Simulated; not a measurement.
Take Li₂S in the anti-fluorite structure (space group Fm-3m, No. 225; a = 5.655 Å) as the base. Axes: x, y, z lie along the cube axes.

Calculations: PBEsol (PAW, scalar-relativistic without spin-orbit coupling).

Base values:

The valley order is X along ⟨100⟩ 3.20 eV; Γ 4.21 eV.

Now apply this change: biaxial strain +0.42 %, plane normal [111], relaxed out of plane (Cartesian); in-plane vectors clamped, the third vector and the atoms free.

### Question
What happens to the energy relative to the base and valley order?

### Answer
The energy hardly moves; the valley order (the lowest conduction-band minima on the path, energy above the VBM, named in the base's zone) becomes X along [001] 3.19 eV; Γ 4.16 eV (base: X along ⟨100⟩ 3.20 eV; Γ 4.21 eV).

The levels and masses belong to the bands next to the band gap. No phonon test of stability was made.
